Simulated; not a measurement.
Checking a run of the unnamed code on the (101) slab of FeS (cut from a parent of space group no. 129; 16 atoms in the cell). The aim is a self-consistent single point with DFT, PBE, plane waves, default PAW files.

Cell that was meant: a = 3.5924 Å, b = 6.3766 Å, c = 23.1834 Å, α = 90.00°, β = 90.00°, γ = 90.00°.

Part of the input:

Unnamed-code input:
```yaml
  pseudopotentials: { kind: paw }
scf:
  occupations: { method: gaussian, width: 0.1 eV }
  convergence: { dr2_threshold: 1.0e-01 eV }
output:
  forces: true
  eigenvalues: true
```

The program printed (abridged):

```
   [... lines left out ...]
Symmetry: 2 space group operations
Space group: Pm (ITA 6), of the structure as read, at distance tolerance 8.1e-5 Å
k-points: 12 of 24 (time reversal used)
Initial density: superposition of atomic densities (neutral atoms: chi_scale 0, normalization atom), corrected by the library's trained network
Initial wavefunctions: pseudopotential atomic-orbital guess
Eigensolver: davidson
Functional: x = pbe(κ = 0.804, μ = 0.2195149727645171), c = pbe(β = 0.06672455060314922)
SCF iter   1: F=—  HF=-43063.214948 eV  |F-HF|=—  |Δ(HF+E_count)|=         —  Δρ=9.49e-2  dr2=2.50e2  ethr=1.77e-3  ⟨swp⟩=7.8  Hψ=5430  notcnv=0
all-band conjugate gradients solve this SCF's bands
preconditioner: auto → LDOS
SCF iter   2: F=—  HF=-43061.879470 eV  |F-HF|=—  |Δ(HF+E_count)|=    1.34e0  Δρ=4.20e-2  dr2=2.90e1  ethr=1.77e-3  ⟨swp⟩=2.0  Hψ=1554  notcnv=0  defer=87
   [... lines left out ...]
SCF iter   5: F=-43061.736991 eV  HF=-43061.772893 eV  |F-HF|=3.59e-2  |Δ(HF+E_count)|=   1.40e-2  Δρ=3.02e-3  dr2=5.35e-2  ethr=1.78e-4  ⟨swp⟩=2.0  Hψ=1413  notcnv=0  defer=99
SCF iter   6: F=-43061.776928 eV  HF=-43061.782043 eV  |F-HF|=5.12e-3  |Δ(HF+E_count)|=   9.15e-3  Δρ=1.87e-3  dr2=1.01e-2  ethr=3.04e-5  ⟨swp⟩=9.8  Hψ=7120  notcnv=0
solved again in the potential of the output density, not every published eigenvalue holds within its bar: 1246 eigenvalues moved, the lowest at band 0 …
SCF 1 converged in 6 iterations: F = -43061.776928 eV  dr2 = 1.01e-2
Free energy (F): -43061.776928 eV
Internal energy: -43061.664536 eV  (E = F + TS)
E sigma→0 (E₀):  -43061.720732 eV
Entropy (-TS):   -0.112392 eV (-7.025 meV/atom)
Fermi energy:    2.584317 eV
--- Forces (eV/Å), atoms counted from 1 ---
  atom   1  Fe     0.00000000    -0.21650940    -0.70071894
  atom   2  Fe     0.00000000     1.86756583    -0.90751216
  atom   3  Fe     0.00000000    -0.00222213     0.03570844
  atom   4  Fe     0.00000000    -0.01726366    -0.00917423
  atom   5  Fe     0.00000000    -0.01392494     0.06537277
  atom   6  Fe     0.00000000    -0.03209128    -0.03925539
  atom   7  Fe     0.00000000     0.80848351    -1.90862597
   [... lines left out ...]
  atom  16  S      0.00000000    -0.16215289     0.91886982
--- Stress (GPa, compression-positive) ---
       -2.174808       0.000000       0.000000
        0.000000      -1.692234       0.980071
        0.000000       0.980096      -1.899343
  P = ⅓ Tr σ = -1.9221 GPa (-19.221 kbar)
  The stress holds the Pulay correction. Without it, at fixed plane waves, as pw.x and ABINIT print it: P = -1.9421 GPa
```

Task: Is anything amiss in this input, and did it matter?

Result: The run is not sound. The fault is a convergence threshold that is too loose. A loop that stops early leaves an energy error of second order in the density error, but errors of first order in forces and stress. To fix it, tighten the threshold. The run converged in 6 iterations without an error; against the sound input the free energy hardly moves (within 1 meV/atom) and the largest force goes from 2.388 to 2.370 eV/Å. The full log also holds (shortened here): “iter 5 did not close the SCF: its close was put off for the readings that it lacked (scf_convergence_deferred on its scf_iter line)”.

An input that runs soundly differs in these lines (not the only fix; some lines may just follow from the change or write a value another way):
```diff
-  convergence: { dr2_threshold: 1.0e-01 eV }
```

With that input, the run converged in 15 iterations: free energy E − TS (on the zero of these files) -43061.7853 eV; Fermi level (on the code's own zero) 2.58 eV; pressure averaged over the cell with its vacuum -1.94 GPa; largest force (vector length) 2.388 eV/Å (DFT, PBE, plane waves, default PAW files).

On the sound input: the starting cell comes from a database of computed structures (which also holds hypothetical and non-ambient phases and stackings), without a prior relaxation at this level. The slab is cut from that crystal, and its faces are unrelaxed. Spin polarisation is off, so a magnetic state, if there is one, cannot be reached. The two faces of this cut differ, and no dipole correction was used. Forces in this geometry exceed 1 eV/Å.
